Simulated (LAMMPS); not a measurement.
Dislocation glide with the stress varied; first case: a periodic row of edge dislocations in Al (fcc), 140 Å apart on the (111) plane, under a shear stress of 50 MPa at 300 K (17460 atoms).

Model: classical MD, pair style eam/fs, file Al_mm.eam.fs; code LAMMPS.

| stress (MPa) | speed | drag |
|---|---|---|
| 50 | 660 ± 20 m/s | 2.2e-5 Pa s |
| 100 | 1290 ± 16 m/s | 2.2e-5 Pa s |
| 200 | 1880 ± 3 m/s | 3.1e-5 Pa s |

Caution (rows 100; 200): at such speeds drag grows with speed, so τ b / v is not the low-speed coefficient.

At 50 and 100 MPa the dislocations still sped up late in the 100 ps runs. Those speeds are averages over unsteady motion, their true uncertainty is well above the ± shown, and the equal drags in these two rows don't show that drag is constant there. The uncertainties also leave out the potential's own error.
